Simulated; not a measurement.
**Cu interstitial in zinc-blende GaP**

Computed with PBE, PAW (plane waves to 420 eV). A supercell of 64 sites (2×2×2 repeats of a cell of 8 atoms) was used; the energies come from a 2×2×2 shifted sampling of its zone. Site at the start: void with 4P nearest. Energies of charged states are corrected for periodic images (point charge plus alignment at distant sites). Dielectric constants: PBE linear response of the host. Host gap at this level: 1.57 eV. These values are not converged in cell size to better than tenths of an eV. The semilocal functional narrows the gap, so deep levels can fall outside it. Spin–orbit coupling is left out, and no Hubbard U is applied to the filled Cu 3d shell. Each state is the lowest found from its start.

Formation energies E_f are given with the Fermi level at the valence-band maximum. Chemical conditions: Ga-rich (Δμ(Cu) = -0.23 eV, bounded by Ga2Cu (P4/mmm); only phases computed here count, gases as isolated molecules at 0 K). Reference phases: Cu: fcc Cu.

The name describes the start; the neighbours show where the atoms ended.

Charges with a result: +2, +1, 0. Others weren't obtained, and one of them could lie lower, also by skipping a charge.

| charge | moment (μB) | largest move off a lattice site (Å) | neighbours of the last Cu atom of the defect at the end (Å) | image correction with alignment (eV) | E_f, Ga-rich (eV) |
|---|---|---|---|---|---|
| +2* | quenched | 0.07 | P 2.41, P 2.41, P 2.41, P 2.41 | – | – |
| +1 | not spin-polarised | 0.07 | P 2.42, P 2.42, P 2.42, P 2.42 | 0.30 | 1.09 |
| 0† | fractional | 0.06 | P 2.41, P 2.41, P 2.42, P 2.42 | 0.00 | 2.45 |

* At this level the carrier isn't localised at the defect: at charge +2 holes occupy the valence band. Such a state is shallow or no state of the defect, and this cell gives it no level.

† Not settled in this cell, so no level is given: charge 0: fractional moment, carriers not clearly localised.

Starting moments that weren't kept: charge +2 began with 1 μB and ended with 0.0.

No other site or start that was run ended lower by more than 0.1 eV.
